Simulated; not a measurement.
Cell of (BeTe)7/(CuCl)7 zinc blende (110) superlattice on CuCl, with its geometry taken from a PBE run:

```
CELL_PARAMETERS angstrom
      3.83544     0.00000     0.00000
      0.00000     5.42382     0.00000
      0.00000     0.00000    27.75548
ATOMIC_POSITIONS crystal
  Be 0.00000 0.95824 0.99881
  Te 0.50000 0.21610 0.00134
  Be 0.50000 0.45073 0.07503
  Te 0.00000 0.71127 0.07285
  Be 0.00000 0.95111 0.14739
  Te 0.50000 0.21078 0.14826
  Be 0.50000 0.45113 0.22173
  Te 0.00000 0.71108 0.22173
  Be 0.00000 0.95111 0.29608
  Te 0.50000 0.21078 0.29521
  Be 0.50000 0.45073 0.36843
  Te 0.00000 0.71127 0.37062
  Be 0.00000 0.95824 0.44465
  Te 0.50000 0.21610 0.44213
  Cu 0.50000 0.50176 0.51153
  Cl 0.00000 0.78070 0.51312
  Cu 0.00000 0.05688 0.57855
  Cl 0.50000 0.29915 0.58672
  Cu 0.50000 0.56050 0.65581
  Cl 0.00000 0.80506 0.65092
  Cu 0.00000 0.03732 0.72173
  Cl 0.50000 0.29589 0.72173
  Cu 0.50000 0.56050 0.78765
  Cl 0.00000 0.80506 0.79255
  Cu 0.00000 0.05688 0.86491
  Cl 0.50000 0.29915 0.85674
  Cu 0.50000 0.50176 0.93194
  Cl 0.00000 0.78070 0.93034
```

Computed with PBE with spin-orbit coupling (plane waves to 420 eV, PAW).  Its k-point mesh 6×5×1, Fermi–Dirac width 0.01 eV.

Q: Give the plane-averaged electrostatic potential energy of an electron along the normal (the smooth PAW potential), about its mean over the cell.

A: 
| z (Å) | V (eV) |
|---|---|
| 0.000 | 0.80 |
| 0.289 | 0.81 |
| 0.578 | 0.76 |
| 0.867 | 1.58 |
| 1.301 | 1.20 |
| 1.590 | 0.69 |
| 1.879 | 0.95 |
| 2.168 | 0.66 |
| 2.458 | 0.16 |
| 2.747 | 1.05 |
| 3.036 | 2.37 |
| 3.469 | 0.78 |
| 3.759 | 0.32 |
| 4.048 | 0.80 |
| 4.337 | 0.70 |
| 4.626 | 0.57 |
| 4.915 | 1.52 |
| 5.204 | 2.08 |
| 5.638 | 0.48 |
| 5.927 | 0.62 |
| 6.216 | 0.85 |
| 6.505 | 0.44 |
| 6.794 | 0.81 |
| 7.083 | 2.02 |
| 7.517 | 1.01 |
| 7.806 | 0.50 |
| 8.095 | 0.84 |
| 8.384 | 0.60 |
| 8.674 | 0.33 |
| 8.963 | 1.36 |
| 9.252 | 2.39 |
| 9.686 | 0.48 |
| 9.975 | 0.27 |
| 10.264 | 0.90 |
| 10.553 | 0.82 |
| 10.842 | 0.79 |
| 11.131 | 1.64 |
| 11.420 | 1.65 |
| 11.854 | 0.68 |
| 12.143 | 0.92 |
| 12.432 | 0.53 |
| 12.721 | 0.05 |
| 13.010 | 1.09 |
| 13.300 | 2.48 |
| 13.589 | 0.60 |
| 14.022 | -4.37 |
| 14.311 | -4.90 |
| 14.601 | -2.66 |
| 14.890 | 1.27 |
| 15.179 | 3.26 |
| 15.468 | 1.59 |
| 15.757 | -2.06 |
| 16.191 | -4.81 |
| 16.480 | -3.21 |
| 16.769 | 0.47 |
| 17.058 | 3.24 |
| 17.347 | 2.72 |
| 17.636 | -0.88 |
| 17.925 | -4.13 |
| 18.359 | -4.00 |
| 18.648 | -0.76 |
| 18.937 | 2.65 |
| 19.226 | 2.73 |
| 19.516 | -0.78 |
| 19.805 | -4.13 |
| 20.094 | -4.95 |
| 20.527 | -1.08 |
| 20.817 | 2.56 |
| 21.106 | 2.79 |
| 21.395 | -0.47 |
| 21.684 | -3.84 |
| 21.973 | -4.85 |
| 22.407 | -1.17 |
| 22.696 | 2.54 |
| 22.985 | 3.33 |
| 23.274 | 0.74 |
| 23.563 | -2.99 |
| 23.852 | -4.79 |
| 24.141 | -3.76 |
| 24.575 | 1.36 |
| 24.864 | 3.24 |
| 25.153 | 1.53 |
| 25.443 | -2.41 |
| 25.732 | -4.83 |
| 26.021 | -4.50 |
| 26.310 | -1.62 |
| 26.744 | 2.49 |
| 27.033 | 1.22 |
| 27.322 | 0.07 |
| 27.611 | 0.47 |
